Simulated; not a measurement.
Starting structure for the (001) surface of zinc-blende GaP, (2x2) full plane of buckled P dimers (bottom of the slab: anion dimers, one H a dimer).

```
CELL_PARAMETERS angstrom
      7.78845     0.00000     0.00000
      0.00000     7.78845     0.00000
      0.00000     0.00000    28.50000
ATOMIC_POSITIONS crystal
  P  0.00000 0.10575 0.33387
  P  0.00000 0.39425 0.33387
  P  0.50000 0.10575 0.33387
  P  0.50000 0.39425 0.33387
  Ga 0.25000 0.00000 0.37535
  Ga 0.25000 0.50000 0.37535
  Ga 0.75000 0.00000 0.37535
  Ga 0.75000 0.50000 0.37535
  P  0.25000 0.25000 0.42366
  P  0.25000 0.75000 0.42366
  P  0.75000 0.25000 0.42366
  P  0.75000 0.75000 0.42366
  Ga 0.00000 0.25000 0.47197
  Ga 0.00000 0.75000 0.47197
  Ga 0.50000 0.25000 0.47197
  Ga 0.50000 0.75000 0.47197
  P  0.00000 0.00000 0.52028
  P  0.00000 0.50000 0.52028
  P  0.50000 0.00000 0.52028
  P  0.50000 0.50000 0.52028
  Ga 0.25000 0.00000 0.56859
  Ga 0.25000 0.50000 0.56859
  Ga 0.75000 0.00000 0.56859
  Ga 0.75000 0.50000 0.56859
  P  0.25000 0.25000 0.61689
  P  0.25000 0.75000 0.61689
  P  0.75000 0.25000 0.61689
  P  0.75000 0.75000 0.61689
  Ga 0.00000 0.25000 0.66520
  Ga 0.00000 0.75000 0.66520
  Ga 0.50000 0.25000 0.66520
  Ga 0.50000 0.75000 0.66520
  P  0.10575 0.00000 0.71362
  P  0.10575 0.50000 0.70520
  P  0.39425 0.00000 0.70520
  P  0.39425 0.50000 0.71362
  H  0.00000 0.04104 0.28638
  H  0.50000 0.04104 0.28638
```

Level of theory: PBE (plane waves to 420 eV, PAW).

Set-up: 38 atoms, 12.2 Å thick at the start with caps and adatoms (thin: gaps and levels are the slab's own); mesh 3x3x1; 0.025 eV smearing; dipole correction on; 8 atoms held, the rest relaxed; no symmetry held; no spin, no spin-orbit, no U. Held atoms (counted from 1): 9, 10, 11, 12, 13, 14, 15, 16.

Problem. Which atoms move most when this structure relaxes, how far, and what energy is gained?

Solution. the energy falls by 1.83 eV; the top P dimers lose their buckling: each ends level, with one dimer (P34–P36) 0.6 Å higher than the other (P33–P35). It is one candidate, not shown to be the stable structure of the face. Moves over a fifth of the largest (Å, atoms counted from 1):

```json
[
 {"atom": "P33", "Δx": "0.09", "Δy": "0.00", "Δz": "-0.47"},
 {"atom": "P34", "Δx": "-0.01", "Δy": "-0.01", "Δz": "0.35"},
 {"atom": "P2", "Δx": "0.00", "Δy": "0.12", "Δz": "-0.27"},
 {"atom": "P4", "Δx": "0.00", "Δy": "0.12", "Δz": "-0.27"},
 {"atom": "Ga30", "Δx": "0.20", "Δy": "-0.20", "Δz": "0.01"},
 {"atom": "Ga32", "Δx": "-0.20", "Δy": "-0.20", "Δz": "0.02"},
 {"atom": "Ga29", "Δx": "0.20", "Δy": "0.20", "Δz": "-0.01"},
 {"atom": "Ga31", "Δx": "-0.20", "Δy": "0.20", "Δz": "-0.01"},
 {"atom": "P25", "Δx": "0.00", "Δy": "0.04", "Δz": "-0.25"},
 {"atom": "P28", "Δx": "0.00", "Δy": "-0.02", "Δz": "0.25"},
 {"atom": "P35", "Δx": "-0.09", "Δy": "0.00", "Δz": "-0.23"},
 {"atom": "P26", "Δx": "0.00", "Δy": "-0.03", "Δz": "-0.22"},
 {"atom": "P27", "Δx": "0.00", "Δy": "0.02", "Δz": "0.22"},
 {"atom": "Ga22", "Δx": "0.00", "Δy": "0.01", "Δz": "-0.19"},
 {"atom": "Ga23", "Δx": "0.00", "Δy": "-0.01", "Δz": "0.17"},
 {"atom": "Ga6", "Δx": "0.00", "Δy": "-0.13", "Δz": "-0.09"},
 {"atom": "H37", "Δx": "0.02", "Δy": "0.16", "Δz": "0.00"},
 {"atom": "H38", "Δx": "-0.02", "Δy": "0.16", "Δz": "0.00"},
 {"atom": "Ga8", "Δx": "0.00", "Δy": "-0.13", "Δz": "-0.08"},
 {"atom": "Ga24", "Δx": "0.00", "Δy": "0.01", "Δz": "0.13"},
 {"atom": "Ga21", "Δx": "0.00", "Δy": "-0.01", "Δz": "-0.12"},
 {"atom": "P1", "Δx": "0.00", "Δy": "0.11", "Δz": "-0.01"},
 {"atom": "P3", "Δx": "0.00", "Δy": "0.11", "Δz": "-0.01"},
 {"atom": "P36", "Δx": "0.01", "Δy": "-0.01", "Δz": "0.11"}
]
```

Path of the relaxation:

```
step  E − E_final (eV)
----  ----------------
1                1.834
3                0.163
5                0.143
7                0.132
8                0.124
10               0.033
12               0.001
14               0.000
```
